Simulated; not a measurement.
## A computed series for W: response to strain

The reference is W in the bcc (W type) structure (space group Im-3m, No. 229; relaxed with 0.1 eV smearing).

```xyz
1
Lattice="-1.5919 1.5919 1.5919 1.5919 -1.5919 1.5919 1.5919 1.5919 -1.5919" Properties=species:S:1:pos:R:3 pbc="T T T"
W      0.0000     0.0000     0.0000
```

Cartesian axes are those of the cell as printed.

Strains are applied to the cell and any free atomic positions relax.

Method: PBE (PAW, spin-orbit coupling left out).

Notes on the quantities. energy relative to the base: free energy F.

```csv
uniaxial strain ε_zz (%),energy relative to the base (meV/atom)
-3,24.7
-2.5,17.0
-2,10.7
-1.5,6.0
-1,2.6
-0.5,?
0,0.0
```

**Question.** Fit ΔE = Aε² + Bε³ (ε in %) to the rows shown and predict the withheld row.

**Answer.** Least squares on the printed values gives A = 2.56 and B = -0.061 meV/atom (largest residual 0.0 meV/atom); this predicts 0.6 meV/atom, and the run gives 0.6 meV/atom, in agreement.

Whether these cells are dynamically stable was not tested. The final runs are not spin-polarised.
